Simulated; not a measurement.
The parent structure is InSb in the rock salt structure (space group Fm-3m, No. 225; a = 6.088 Å). Axes: x, y, z lie along the cube axes.

Method: r2SCAN (PAW; 500 eV plane waves; spin-orbit coupling left out).

One change was made to it. Results:

```tsv
quantity	base	after
energy relative to the base (free energy F)	0 meV/atom	+8.1 meV/atom
pressure	0.0 GPa	-1.9 GPa
shortest interatomic distance	3.044 Å	3.069 Å
space group	Fm-3m (No. 225)	P-1 (No. 2)
```

Problem. Which change produced these results?
(A) isotropic strain +4.96 %
(B) strain tensor (xx, yy, zz, yz, xz, xy) = (+1.78, +1.29, +0.81, −1.61, +0.84, +0.51) %
(C) uniaxial strain ε_yy = −2.91 %

Solution. B, strain tensor (xx, yy, zz, yz, xz, xy) = (+1.78, +1.29, +0.81, −1.61, +0.84, +0.51) %. For comparison, the energy relative to the base in the other runs: uniaxial strain ε_yy = −2.91 % gives +10 meV/atom; isotropic strain +4.96 % gives +88 meV/atom.

Relaxations can't break the symmetry they start with, and stability was not tested. This is not the ambient-pressure structure of InSb, which is zinc blende; the rock salt cell was relaxed at zero pressure all the same.
